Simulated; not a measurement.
```xyz
28
Lattice="4.0051 0.0000 0.0000 0.0000 5.6632 0.0000 0.0000 0.0000 28.3379" Properties=species:S:1:pos:R:3 pbc="T T T"
Ga     0.0000     0.1229     0.1185
As     2.0026     1.5318    -0.0661
Ga     2.0026     2.8693     2.0245
As     0.0000     4.3064     2.0837
Ga     0.0000     0.0518     4.1182
As     2.0026     1.4865     4.0946
Ga     2.0026     2.8779     6.1534
As     0.0000     4.3104     6.1534
Ga     0.0000     0.0518     8.1885
As     2.0026     1.4865     8.2122
Ga     2.0026     2.8693    10.2823
As     0.0000     4.3064    10.2231
Ga     0.0000     0.1229    12.1883
As     2.0026     1.5318    12.3729
Be     2.0026     2.7440    14.2611
Te     0.0000     4.1567    14.3592
Be     0.0000    -0.0609    16.3328
Te     2.0026     1.3489    16.3034
Be     2.0026     2.7618    18.3133
Te     0.0000     4.1782    18.3243
Be     0.0000    -0.0676    20.3224
Te     2.0026     1.3480    20.3224
Be     2.0026     2.7618    22.3314
Te     0.0000     4.1782    22.3204
Be     0.0000    -0.0609    24.3119
Te     2.0026     1.3489    24.3413
Be     2.0026     2.7440    26.3836
Te     0.0000     4.1567    26.2855
```

Methods: PBE (plane waves to 420 eV, PAW); HSE06 (plane waves to 420 eV, PAW). Geometries and values that name no level are of the first. Spin–orbit coupling is left out; with elements this heavy it can move edges by tenths of an eV. Its k-point mesh 8×6×1, Fermi–Dirac width 0.01 eV. HSE06 ran on meshes of its own (5×4×5); its edges and gaps are taken over the mesh and over extra points off it, mostly where PBE has its edges.

Task: This cell holds two materials in layers. Name them, and give its gap and band alignment.

Result: A (110) superlattice of 7 layers of GaAs and 7 of BeTe (both in the zinc blende type), in-plane lattice that of BeTe; the cell holds Ga7As7Be7Te7. Offsets are the edge of BeTe less that of GaAs.
* **strain of bulk GaAs held on this lattice, in plane and along the normal**: -1.42 %, then +0.75 %
* **PBE gap of the superlattice over the mesh and listed points off it**: 0.99 eV
* **valence offset, BeTe less GaAs (PBE)**: -0.43 eV
* **conduction offset, BeTe less GaAs (PBE)**: +1.34 eV
* **alignment (PBE)**: type I (straddling)
* **valence offset, BeTe less GaAs (HSE06 edges on the PBE line-up)**: -0.48 eV
* **conduction offset, BeTe less GaAs (HSE06 edges on the PBE line-up)**: +1.11 eV
* **alignment (HSE06 edges on the PBE line-up)**: type I (straddling)
